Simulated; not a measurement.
An input (HSE06 (PAW; 420 eV plane waves; no spin-orbit coupling)):

Input:
```yaml
crystal:
  lattice:
    - [5.9545685405, 0, 0]
    - [0, 6.6880960378, 0]
    - [0, 0, 3.2794893006]
  atoms:
    - { symbol: Sb, position: [0.3170367854, 0.8581612835, 0.5] }
    - { symbol: Sb, position: [0.6829632146, 0.1418387165, 0.5] }
    - { symbol: Sb, position: [0.8170367854, 0.6418387165, 0] }
    - { symbol: Sb, position: [0.1829632146, 0.3581612835, 0] }
    - { symbol: Os, position: [0.5, 0.5, 0.5] }
    - { symbol: Os, position: [0, 0, 0] }
basis: { ecutwfc: 420, ecutrho_ratio: 4, xc_grid: 2, fft_grid_basis: typed }
kpoints: { mp_grid: { grid: [4, 4, 6] } }
hamiltonian:
  xc: hse06
  dispersion: none
  pseudopotentials: { kind: paw }
scf: { occupations: { method: fermi_dirac, width: 0.01 } }
output: { eigenvalues: true, eigenstates: { kpoints: [[0.5, 0.5, 0.5], [0, 0, 0.25], [0, 0, 0], [0, 0.5, 0.5], [0, 0, 0.5]] } }
```

**Question.** Which symmetry and how many k-points will the program report, and about how many plane waves at Γ?

**Answer.** Space group Pnnm (ITA 58) with 8 operations, k-points 36 of 96, and 2559 plane waves at Γ.

Single points use the geometry relaxed with PBEsol. HSE06 was sampled on its mesh, a few special points and the semilocal edge points, so its gap is an upper bound. The cells carry an imposed strain or load. Whether these cells are dynamically stable was not tested. The cell was made from OsSb2 (space group Pnnm, No. 58) by this change: uniaxial strain ε_zz = +2.34 %.
